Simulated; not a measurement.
PBE against r2SCAN: CsPbBr3

Consider CsPbBr₃ in the cubic perovskite structure (space group Pm-3m, No. 221; a = 6.0028 Å).

(Cell as relaxed with PBE.)

Levels (PAW): PBE (420 eV, without spin-orbit coupling); r2SCAN (500 eV, scalar-relativistic without spin-orbit coupling).

Each level relaxes its own structure.

| quantity | PBE | r2SCAN |
|---|---|---|
| volume per atom | 43.26 Å³ | [?] |
| lattice parameter a | 11.344 bohr | [?] |
| band gap | 1.78 eV | [?] |
| gap character | direct at R | [?] |
| electron mass (degenerate bands, along [100]) | 0.091, 0.84, 0.84 mₑ | [?] |
| hole mass | 0.18 mₑ | [?] |

### Question
Given the PBE results, estimate those of r2SCAN.

### Answer

- volume per atom, r2SCAN: 41.87 Å³
- lattice parameter a, r2SCAN: 11.220 bohr
- band gap, r2SCAN: 2.03 eV
- gap character, r2SCAN: direct at R
- electron mass (degenerate bands, along [100]), r2SCAN: 0.091, 0.82, 0.82 mₑ
- hole mass, r2SCAN: 0.17 mₑ

PBE's volume per atom lies 1.39 Å³ above r2SCAN's (3.3 %); PBE's lattice parameter a lies 0.1232 bohr above r2SCAN's (1.1 %); PBE's band gap lies 0.25 eV below r2SCAN's; the two agree on the gap character. Neither level is exact; r2SCAN is the comparison here, not a measurement.

Spin-orbit coupling, missing from the scalar runs, can matter with Pb. Masses are band curvatures over ±0.01 Å⁻¹ around the edge. Whether these cells are dynamically stable was not tested. Many cubic perovskites are stable only at high temperature; tilts and polar distortions were not tested. This is not the structure that CsPbBr3 has at room temperature and ambient pressure.
